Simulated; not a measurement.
Step by step: energy of one form of TaN over another

Subject: the energy of one form of TaN over another. The value is E(A) − E(B), in meV per atom.

A: TaN (P-62m), 6 atoms in the cell; metallic (partly filled levels) with PBE.
```
CELL_PARAMETERS angstrom
      0.00000     0.00000     2.92255
      5.22601     0.00000     0.00000
     -2.61301     4.52586     0.00000
ATOMIC_POSITIONS crystal
  Ta 0.50000 0.33333 0.66667
  Ta 0.50000 0.66667 0.33333
  Ta 0.00000 0.00000 0.00000
  N  0.00000 0.39249 0.00000
  N  0.00000 0.60751 0.60751
  N  0.00000 0.00000 0.39249
```

B: TaN (rock salt, Fm-3m), 2 atoms in the cell; metallic (partly filled levels) with PBE. Conventional cell: a = 4.417 Å, b = 4.417 Å, c = 4.417 Å, α = 90.00°, β = 90.00°, γ = 90.00°.

The program with PAW potentials; structures come from PBE relaxations, nuclei static, no net charge. The program runs with its default PAW set. Other levels take these structures. The lattices are those relaxed with PBE, so at other levels the solids can be strained, which adds to the spread. A dispersion term (D3(BJ), or D4 for r2SCAN) was computed beside these levels and is taken off wherever the name lacks it. The PAW files were made for PBE and serve at the other functionals too. Space groups of crystals are read within 0.01 Å. Spin-orbit coupling is left out. No phonons were computed, so the higher form may be unstable once its symmetry is let go.

Total energies of the cells in eV, at zero smearing width. They compare only within one column; the weights balance every element.

| cell | atoms | weight | r2SCAN | RPBE |
|---|---|---|---|---|
| A: TaN (P-62m) | 6 | +1 | -30995.52842 | -30997.63106 |
| B: TaN (rock salt) | 2 | −3 | -10331.04836 | -10331.83967 |

r2SCAN: (-30995.52842) − 3 × (-10331.04836) = -2.383 eV; dividing by 6 atoms gives -397 meV/atom.

RPBE: (-30997.63106) − 3 × (-10331.83967) = -2.112 eV; dividing by 6 atoms gives -352 meV/atom.

What follows from the r2SCAN value: Against the thermal energy at 300 K, k_BT = 25.9 meV, the difference of 397.2 meV per atom is 15 k_BT. To turn the order at 1000 K, where k_BT = 86.2 meV, the higher one would need 4.6 k_B per atom more entropy.
